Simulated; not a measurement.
Base system: BaH2 (space group P-3m1, No. 164; a = 3.864 Å, c = 3.239 Å).

All numbers come from PBEsol-D3(BJ), spin-orbit coupling left out.

Base values:

Lattice parameter a: 3.864 Å
Band gap: zero

The change: cell and atoms relaxed at P = 0.3 GPa.

**Question.** What does the calculation give for the lattice parameter a, band gap and enthalpy after the change?

**Answer.** The lattice parameter a decreases by 0.013 Å to 3.851 Å; the band gap is still zero; the enthalpy H = E + PV relative to the base's energy is +0.03 eV/atom.

No symmetry-breaking start was tried, so stability is untested. The base is a generated model structure; BaH2 need not exist in this form. A zero or small gap at this level can be the functional's error rather than a property of the material.
